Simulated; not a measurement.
A self-consistent single point of YCuSb₂ (P4/nmm, 8 atoms in the cell) with the unnamed code.

Method: PBEsol, harder PAW files (source: dft) made with PBE (plane waves; the unnamed code).

```
CELL_PARAMETERS angstrom
      4.29677     0.00000     0.00000
      0.00000     4.29677     0.00000
      0.00000     0.00000     9.89178
ATOMIC_POSITIONS crystal
  Y  0.00000 0.50000 0.75303
  Y  0.50000 0.00000 0.24697
  Cu 0.50000 0.50000 0.50000
  Cu 0.00000 0.00000 0.50000
  Sb 0.00000 0.00000 0.00000
  Sb 0.50000 0.50000 0.00000
  Sb 0.50000 0.00000 0.65679
  Sb 0.00000 0.50000 0.34321
```

Reference input (self-consistent single point, DFT, PBEsol, plane waves, PAW files made with PBE): kpoints.mp_grid.grid = 6 6 3; hamiltonian.xc = pbesol; hamiltonian.pseudopotentials = {kind: paw} (the program's default PAW files); scf.occupations.method = cold; scf.occupations.width = 0.01 Ry. This run's input differs from it in these lines:

Unnamed-code input:
```diff
@@ -18,3 +18,3 @@
   xc: pbesol
-  pseudopotentials: { kind: paw }
+  pseudopotentials: { kind: paw, source: dft }
 scf:
```

Output (repeated stretches shortened):

```
SCF iter   1: F=—  HF=-57508.200253 eV  |F-HF|=—  |Δ(HF+E_count)|=         —  Δρ=1.49e-1  dr2=4.95e1  ethr=3.10e-3  ⟨swp⟩=6.2  Hψ=6337  notcnv=0
all-band conjugate gradients solve this SCF's bands
preconditioner: auto → Kerker (q_TF=auto, 2.622 Å⁻¹)
SCF iter   2: F=—  HF=-57504.234501 eV  |F-HF|=—  |Δ(HF+E_count)|=    3.97e0  S|Δr|=    0.00e0  Δρ=6.76e-2  dr2=1.23e1  ethr=3.10e-3  ⟨swp⟩=2.6  Hψ=2564  notcnv=0  defer=130
   [... lines left out ...]
SCF iter   9: F=—  HF=-57502.216281 eV  |F-HF|=—  |Δ(HF+E_count)|=   4.86e-6  S|Δr|=    0.00e0  Δρ=9.27e-5  dr2=2.76e-5  ethr=9.33e-8  ⟨swp⟩=1.9  Hψ=1678  notcnv=0  defer=150
SCF iter  10: F=—  HF=-57502.216102 eV  |F-HF|=—  |Δ(HF+E_count)|=   1.79e-4  S|Δr|=    0.00e0  Δρ=1.93e-5  dr2=1.46e-6  ethr=1.92e-8  ⟨swp⟩=1.9  Hψ=1929  notcnv=0  defer=150
SCF iter  11: F=-57502.216102 eV  HF=-57502.216102 eV  |F-HF|=7.50e-8  |Δ(HF+E_count)|=   1.78e-7  S|Δr|=    0.00e0  Δρ=5.79e-6  dr2=7.76e-8  ethr=6.94e-11  ⟨swp⟩=11.7  Hψ=10130  notcnv=0
SCF 1 converged in 11 iterations: F = -57502.216102 eV  dr2 = 7.76e-8
Stability not checked (fill_not_monotonic)
Free energy (F): -57502.216102 eV
Internal energy: -57502.210586 eV  (E = F + TS)
E sigma→0 (E₀):  -57502.214263 eV
Entropy (-TS):   -0.005516 eV (-0.689 meV/atom)
Fermi energy:    13.809174 eV
--- Forces (eV/Å), atoms counted from 1 ---
  atom   1  Y      0.00000000     0.00000000    -0.29312653
  atom   2  Y      0.00000000     0.00000000     0.29312653
  atom   3  Cu    -0.00000000     0.00000000     0.00000000
  atom   4  Cu     0.00000000     0.00000000     0.00000000
   [... lines left out ...]
  atom   8  Sb    -0.00000000     0.00000000    -0.14265561
--- Stress (GPa, compression-positive) ---
       -3.217952       0.000000       0.000000
        0.000000      -3.217952       0.000000
        0.000000       0.000000      -2.167935
  P = ⅓ Tr σ = -2.8679 GPa (-28.679 kbar)
  The stress holds the Pulay correction. Without it, at fixed plane waves, as pw.x and ABINIT print it: P = -2.8704 GPa
```

The run converged in 11 iterations. Against the reference run the pressure moves little (-2.88 to -2.87 GPa) and the largest force stays at 0.293 eV/Å. The full log also holds: “WARN basis.ecutwfc = 700 eV, the default”.

The starting cell comes from a database of computed structures (which also holds hypothetical and non-ambient phases and stackings), without a prior relaxation at this level. Spin polarisation is off. The unnamed code's pressure includes its estimate of the finite-basis (Pulay) stress.

Cost on one core of a shared machine: roughly 30 s.
